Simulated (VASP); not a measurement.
# InAs: energy against strain

InAs (zinc blende, F-43m, 28.479 Å³/atom and stress up to 0.05 GPa in the relaxed cell, cube axes along x, y and z) under an equal strain ε along x and y, with z held. r2SCAN in VASP (plane waves, PAW), 480 eV, 10×10×10 Γ-centred mesh, Gaussian smearing 0.05 eV; ions are relaxed, or left where forces stay under 0.02 eV/Å, within the symmetry of each cell.

Here s stands for strain and y for E less E0.

```
strain (%)  E less E0 (meV/atom)
----------  --------------------
-1.50                       5.71
-1.00                       2.59
-0.50                       0.70
0.00                        0.00
0.50                        0.42
1.00                        1.91
1.50                        4.45
3.00                           ?
```

Taking a parabola for y over the 7 complete rows: Least squares gives y = -0.005 - 0.3871·s + 2.2590·s². Residuals (row less fit): 0.052, -0.051, -0.053, 0.005, 0.054, 0.043, -0.047; standard error 0.061 (degrees of freedom: 4). Twice the quadratic coefficient over the volume, 2 × 2.2590 meV × 10⁴ × 0.1602 / 28.479 Å³, is the elastic constants 2(C11 + C12) = 254 ± 3 GPa (± standard error of the fit, which holds the terms cut off).

**Question.** Estimate the missing y (s = 3.00); what did the run itself give?

**Answer.** y = -0.005 - 0.3871 × 3.0 + 2.2590 × 3.0² = 19.165 meV/atom. The calculation gives 18.03 meV/atom, 1.135 meV/atom below the prediction (6.3 % of the range of y in the table). The row lies outside the fitted rows, so this is an extrapolation. From the scatter of the fitted rows alone, a prediction at this place has a standard error of 0.235 meV/atom, so the miss is 4.8 times that.

A polynomial of degree 3 through the 12 other runs of the series gives 17.93 there, so most of the miss is curvature that the fit leaves out. This level leaves no gap over 0.05 eV at strain 0.50, 1.00 %. Rows are the converged runs of the series near zero and its far end; series whose fitted rows scatter by over a few per cent of the range, as at a crossing or softening among them, aren't shown in this form, nor equations of state whose B0' disagrees with the runs' pressures. Most that stay on the fit to the last digits aren't either.
